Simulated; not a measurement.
**A computed series for TiO2: pressure series**

Start from TiO2 in the rutile structure (space group P4_2/mnm, No. 136).

```
TiO2
1.0
    4.59120     0.00000     0.00000
    0.00000     4.59120     0.00000
    0.00000     0.00000     2.93905
Ti O
2 4
Direct
  0.00000   0.00000   0.00000
  0.50000   0.50000   0.50000
  0.30444   0.30444   0.00000
  0.80444   0.19556   0.50000
  0.19556   0.80444   0.50000
  0.69556   0.69556   0.00000
```

Cell and atoms are relaxed at each pressure.

Level of theory: DFT with PBEsol, PAW potentials and a 420 eV plane-wave cutoff, no SOC.

```csv
P (GPa),V (Å³/atom)
-2.00,10.421
-1.00,10.372
0.90,10.284
2.10,10.231
4.50,10.129
9.00,9.953
15.00,9.743
22.50,9.510
30.00,9.304
```

Problem. Fit a third-order Birch–Murnaghan equation of state.

Solution. Least squares on P(V) = (3B₀/2)[(V₀/V)^(7/3) − (V₀/V)^(5/3)]·[1 + (3/4)(B₀′ − 4)((V₀/V)^(2/3) − 1)] gives V₀ = 10.33 Å³/atom, B₀ = 225 GPa and B₀′ = 4.7.

Between the base and pressure 22.5 GPa the gap moves from 1.87 eV to 1.96 eV, a mean slope of 4.1 meV/GPa.

Load acts through the strain it causes; cell and atoms are relaxed under it. No phonon test of stability was made. No other phases were tried under pressure. The final runs are not spin-polarised.
